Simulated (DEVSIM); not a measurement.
Structure: Mo/Ta2O5/n-GaAs capacitor, at 400 K.

```
layer (left to right)  material  thickness (nm)  Nd (cm⁻³)
---------------------  --------  --------------  ---------
1                         Ta2O5            5.00          -
2                          GaAs           16000     1.7e15
```

Metal gate on the left, work function 4.6 eV. Fixed charge at the semiconductor interface 0 cm⁻² (in units of +e); no interface traps.

The device is made up for the run: typed textbook-type constants, with dimensions and the other settings drawn at random. Values at 300 K; Nc and Nv go as T^1.5, mobilities as T to minus their exponent, the gap by Varshni's rule with the affinity fixed.

| parameter | Ta2O5 | GaAs |
|---|---|---|
| gap (eV) | 4.4 | 1.424 |
| affinity (eV) | 3.3 | 4.07 |
| permittivity | 24 | 12.9 |
| Nc (cm⁻³) | - | 4.7e17 |
| Nv (cm⁻³) | - | 9e18 |
| Varshni α (eV/K) | - | 0.000541 |
| Varshni β (K) | - | 204 |

Simulated with DEVSIM: 1D Poisson equation in equilibrium, Boltzmann statistics, complete ionisation; no quantum confinement or tunnelling. Metal contacts follow the ideal Schottky-Mott rule: no Fermi-level pinning, no interface dipoles.

Task: Tabulate band edges, carrier densities and field at -0.3 V on the gate.

Result: Energies count from the Fermi level of the right contact; mesh points crowd at the junctions.

```tsv
x (μm)	Ec (eV)	Ev (eV)	n (cm⁻³)	p (cm⁻³)	field (V/cm)
0.000	1.600	-2.800	< 1e2	< 1e2	-9000
0.001310	1.599	-2.801	< 1e2	< 1e2	-9000
0.003270	1.597	-2.803	< 1e2	< 1e2	-9000
0.004736	1.596	-2.804	< 1e2	< 1e2	-9000
0.006940	0.822	-0.555	3.2e7	1.4e12	-17000
0.01132	0.815	-0.562	3.9e7	1.1e12	-17000
0.02191	0.798	-0.580	6.4e7	6.9e11	-16000
0.06506	0.730	-0.648	4.6e8	9.6e10	-15000
0.1516	0.607	-0.771	1.6e10	2.7e9	-13000
0.3729	0.374	-1.004	1.4e13	3100000	-7900
0.8948	0.213	-1.164	1.5e15	30000	-370
2.922	0.209	-1.169	1.7e15	26000	≈ 0
7.291	0.209	-1.169	1.7e15	26000	≈ 0
12.34	0.209	-1.169	1.7e15	26000	≈ 0
14.89	0.209	-1.169	1.7e15	26000	≈ 0
15.56	0.209	-1.169	1.7e15	26000	≈ 0
15.82	0.209	-1.169	1.7e15	26000	≈ 0
15.93	0.209	-1.169	1.7e15	26000	≈ 0
15.98	0.209	-1.169	1.7e15	26000	≈ 0
16.00	0.209	-1.169	1.7e15	26000	≈ 0
16.00	0.209	-1.169	1.7e15	26000	≈ 0
16.00	0.209	-1.169	1.7e15	26000	≈ 0
```
